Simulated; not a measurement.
Structures of equal composition on the (111)A surface of zinc-blende CdTe (Cd plane on top): 2x2 Te adatom at H3; 2x2 Te adatom at T1; 2x2 Te adatom at T4. The slabs share one bottom face, and each structure is named by its start. These are constructed structures in small cells; real faces may alloy, dewet or reconstruct in larger ones, and not all known structures of the face are among them. Slabs of about 17 Å with all that they carry, Fermi-Dirac smearing of 0.025 eV. Bottom of the slabs: H caps. Relaxed from the named starts with such symmetry as they have, on meshes of like density; energies extrapolated to zero smearing; no spin-orbit coupling, no U. Spin-polarised runs, if any, are marked in brackets, and their order is one that fits the cell; the others ran without spin. Where a second, spin-polarised start was run, the lower counts.

Host crystal: zinc-blende CdTe, with a band gap (PBE, scalar-relativistic without spin-orbit coupling).

Method: PBE (plane waves to 420 eV, PAW).

Task: Order them by energy per 1x1 cell (lowest first) at the level PBE.

Result: 2x2 Te adatom at H3 (0.000 eV, gap 0.79 eV on the mesh), 2x2 Te adatom at T4 (0.028 eV (1 Te–Te bonds broke), gap 0.57 eV on the mesh), 2x2 Te adatom at T1 (0.298 eV [spin, 0.4 μB a cell], no gap over 0.04 eV on the mesh)
